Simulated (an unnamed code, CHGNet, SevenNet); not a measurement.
**Ta2Se (P4/nmm, No. 129): properties by level of theory**

| level (code) | lattice constant a (Å) | lattice parameter c (Å) |
|---|---|---|
| CHGNet 0.3.0 | 3.391 | 10.445 |
| CHGNet-r²SCAN | 3.341 | … |
| SevenNet-0 | … | 9.928 |
| LDA (unnamed code) | 3.333 | 9.703 |
| PBE (unnamed code) | 3.390 | … |

Question: Complete the blanks.

Answer: 
- CHGNet-r²SCAN, lattice parameter c (Å): 10.536
- SevenNet-0, lattice constant a (Å): 3.355
- PBE (unnamed code), lattice parameter c (Å): 10.630

Caveats: LDA has no dispersion term either, though it tends to give short spacings of layers, chains or molecules (LDA); for a layered or molecular solid the relaxed cell lies over 5 % above the published volume, where the minimum can be shallow (PBE); the cell comes from a level without a dispersion term, which matters for the spacing of layers, chains or molecules (PBE). The unnamed code's density-functional and Hartree–Fock values are scalar-relativistic unless marked +SOC, with PAW data made under PBE.

Computed values are for the static lattice.
